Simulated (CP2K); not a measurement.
**CP2K run on a (110) slab of SiS2 (cut from a parent of space group no. 72; 6 atoms in the cell): self-consistent single point**

Computed with CP2K with PBE, GPW, DZVP-MOLOPT-SR-GTH basis, GTH-PBE potentials (GTH_POTENTIALS).

This input was run:

```
&GLOBAL
  PROJECT bulk
  RUN_TYPE ENERGY_FORCE
  PRINT_LEVEL MEDIUM
&END GLOBAL
&FORCE_EVAL
  METHOD Quickstep
  STRESS_TENSOR ANALYTICAL
  &DFT
    BASIS_SET_FILE_NAME BASIS_MOLOPT
    POTENTIAL_FILE_NAME GTH_POTENTIALS
    &QS
      METHOD GPW
      EPS_DEFAULT 1E-10
    &END QS
    &MGRID
      CUTOFF 400
      REL_CUTOFF 50
      NGRIDS 4
    &END MGRID
    &SCF
      SCF_GUESS ATOMIC
      EPS_SCF 1E-7
      MAX_SCF 100
      ADDED_MOS 6
      &DIAGONALIZATION
        ALGORITHM STANDARD
      &END DIAGONALIZATION
      &MIXING
        METHOD BROYDEN_MIXING
        ALPHA 0.2
        NBUFFER 10
        BETA 1.5
      &END MIXING
      &SMEAR ON
        METHOD FERMI_DIRAC
        ELECTRONIC_TEMPERATURE [K] 116.05
      &END SMEAR
    &END SCF
    &KPOINTS
      SCHEME MONKHORST-PACK 4 4 1
      GAMMA_CENTERED T
    &END KPOINTS
    &XC
      &XC_FUNCTIONAL PBE
      &END XC_FUNCTIONAL
    &END XC
    &PRINT
      &MO
        EIGENVALUES T
        OCCUPATION_NUMBERS T
        NDIGITS 8
        FILENAME mo
        &EACH
          QS_SCF 0
        &END EACH
        ADD_LAST NUMERIC
      &END MO
      &MULLIKEN ON
      &END MULLIKEN
    &END PRINT
  &END DFT
  &SUBSYS
    &CELL
      A 6.29870500 0.00000000 0.00000000
      B -10.17777900 4.96250500 0.00000000
      C 0.00000000 0.00000000 17.12690600
      PERIODIC XYZ
    &END CELL
    &COORD
      S       -4.03354542     1.96668539    10.12689974
      S       -3.33296818     1.62509632     7.00000626
      S       -7.37525631     3.59604451     8.98900523
      S      -10.16904647     4.95824717     8.13800353
      Si      -3.07834905     3.03651711     8.56350438
      Si       2.01054045     0.55526461     8.56350438
    &END COORD
    &KIND S
      BASIS_SET DZVP-MOLOPT-SR-GTH-q6
      POTENTIAL GTH-PBE-q6
    &END KIND
    &KIND Si
      BASIS_SET DZVP-MOLOPT-SR-GTH-q4
      POTENTIAL GTH-PBE-q4
    &END KIND
  &END SUBSYS
  &PRINT
    &FORCES ON
    &END FORCES
    &STRESS_TENSOR ON
    &END STRESS_TENSOR
  &END PRINT
&END FORCE_EVAL
```

Output (repeated stretches shortened):

```
 GLOBAL| Method name                                                        CP2K
 GLOBAL| Project name                                                       bulk
 GLOBAL| Run type                                                   ENERGY_FORCE

 CELL| Volume [angstrom^3]:                                           535.341782
 CELL| Vector a [angstrom]:       6.299     0.000     0.000   |a| =     6.298705
 CELL| Vector b [angstrom]:     -10.178     4.963     0.000   |b| =    11.323146
 CELL| Vector c [angstrom]:       0.000     0.000    17.127   |c| =    17.126906
 CELL| Angle (b,c), alpha [degree]:                                    90.000000
 CELL| Angle (a,c), beta  [degree]:                                    90.000000
 CELL| Angle (a,b), gamma [degree]:                                   154.006956
 CELL| Numerically orthorhombic:                                              NO
 CELL| Periodicity                                                           XYZ

 DFT| Spin restricted Kohn-Sham (RKS) calculation                            RKS
 DFT| Multiplicity                                                             1
 DFT| Number of spin states                                                    1
 DFT| Charge                                                                   0
 DFT| XC density smoothing                                                  NONE
 DFT| XC derivatives                                                          PW

 QS| Method:                                                                 GPW
 QS| Density plane wave grid type                        NON-SPHERICAL FULLSPACE
 QS| Number of grid levels:                                                    4
 QS| Density cutoff [a.u.]:                                                200.0
 QS| Multi grid cutoff [a.u.]: 1) grid level                               200.0
   [... lines left out ...]
 BRILLOUIN| Wavefunction type                                            COMPLEX
 BRILLOUIN| List of Kpoints [2 Pi/Bohr]                                       10
 BRILLOUIN| Number           Weight            X              Y              Z
 BRILLOUIN|     1           0.12500       -0.25000       -0.25000        0.00000
 BRILLOUIN|     2           0.12500       -0.25000        0.00000        0.00000
 BRILLOUIN|     3           0.12500       -0.25000        0.25000        0.00000
   [... 7 lines left out ...]
 *******************************************************************************

 Extrapolation method: initial_guess

 Re-scaling the density matrix to get the right number of electrons
                  # Electrons              Trace(P)               Scaling factor
                           32                32.000                        1.000

 Number of electrons:                                                         32
 Number of occupied orbitals:                                                 16
 Number of molecular orbitals:                                                22

 Number of orbital functions:                                                 78
 Number of independent orbital functions:                                     78
 SCF WAVEFUNCTION OPTIMIZATION

  Step     Update method      Time    Convergence         Total energy    Change
     1 NoMix/Diag. 0.20E+00      -     1.16365212       -49.0777321246 -4.91E+01
     2 Broy./Diag. 0.20E+00      -     0.01878325       -48.1124971385  9.65E-01
     3 Broy./Diag. 0.20E+00      -     0.09587200       -48.3402454572 -2.28E-01
     4 Broy./Diag. 0.20E+00      -     0.00130155       -48.8591762068 -5.19E-01
     5 Broy./Diag. 0.20E+00      -     0.00220564       -48.8222936466  3.69E-02
     6 Broy./Diag. 0.20E+00      -     0.00034599       -48.8280989827 -5.81E-03
     7 Broy./Diag. 0.20E+00      -     0.00156862       -48.8237775524  4.32E-03
   [... 17 lines left out ...]
    25 Broy./Diag. 0.20E+00      -     0.00000031       -48.8499793895 -1.43E-06
    26 Broy./Diag. 0.20E+00      -     0.00000060       -48.8499810125 -1.62E-06
    27 Broy./Diag. 0.20E+00      -     0.00000020       -48.8499854618 -4.45E-06
    28 Broy./Diag. 0.20E+00      -     0.00000038       -48.8499906965 -5.23E-06
    29 Broy./Diag. 0.20E+00      -     0.00000006       -48.8499915968 -9.00E-07
  *** SCF run converged in    29 steps ***

  Electronic density on regular grids:        -31.9999999998        0.0000000002
  Core density on regular grids:               31.9999999959       -0.0000000041
  Total charge density on r-space grids:       -0.0000000039
  Total charge density g-space grids:          -0.0000000039

  Overlap energy of the core charge distribution:               0.00000000208858
  Self energy of the core charge distribution:               -117.23419917875458
  Core Hamiltonian energy:                                     26.38562569834660
  Hartree energy:                                              53.55139882139798
  Exchange-correlation energy:                                -11.55281693991688
  Electronic entropic energy:                                  -0.00000000000000
  Fermi energy:                                                -0.06477679412039

  Total energy:                                               -48.84999159683829
  Total energy (extrapolated to T->0):                        -48.84999159683829

                     Mulliken Population Analysis

 #  Atom  Element  Kind  Atomic population                           Net charge
       1     S        1          5.857930                              0.142070
       2     S        1          5.857991                              0.142009
       3     S        1          5.857781                              0.142219
       4     S        1          5.857785                              0.142215
       5     Si       2          4.284256                             -0.284256
       6     Si       2          4.284256                             -0.284256
 # Total charge                             32.000000                 -0.000000

 ENERGY| Total FORCE_EVAL ( QS ) energy [hartree]            -48.849989807370164

 FORCES| Atomic forces [hartree/bohr]
 FORCES|   Atom     x               y               z               |f|
 FORCES|      1 -1.99946605E-03  9.74964612E-04  9.66717235E-03   9.91981057E-03
 FORCES|      2  1.99326711E-03 -9.71871804E-04 -9.63178042E-03   9.88376662E-03
 FORCES|      3  8.56289278E-03 -4.17518586E-03  2.46169454E-03   9.83947406E-03
 FORCES|      4 -8.55922991E-03  4.17344162E-03 -2.45893199E-03   9.83485527E-03
 FORCES|      5 -4.87038383E-04 -1.00296762E-03 -1.90133064E-05   1.11512867E-03
 FORCES|      6  4.90125813E-04  1.00145487E-03 -1.90788032E-05   1.11512294E-03
 FORCES| Sum     5.51362519E-07 -1.64180537E-07  6.23653910E-08
 FORCES| Total atomic force                                       5.78658204E-07

 STRESS| Analytical stress tensor [bar]
 STRESS|                        x                   y                   z
 STRESS|      x        6.59278633319E+03   9.12886581141E+02   1.60528067822E+02
 STRESS|      y        9.12886581141E+02   8.01991157503E+03  -7.82712757195E+01
 STRESS|      z        1.60528067822E+02  -7.82712757195E+01   4.96604277528E+03
 STRESS| 1/3 Trace                                             6.52624689450E+03
```

The run converged in 29 iterations.

The starting cell comes from a database of computed structures (which also holds hypothetical and non-ambient phases and stackings), without a prior relaxation at this level. The slab is cut from that crystal, and its faces are unrelaxed. Its lattice was rescaled by up to half a per cent. Spin polarisation is off, though cut faces can carry moments; a gap of a slab can lie between surface states. Values carry the incompleteness of an atom-centred basis.

Cost on one core of a shared machine: roughly 2 min.
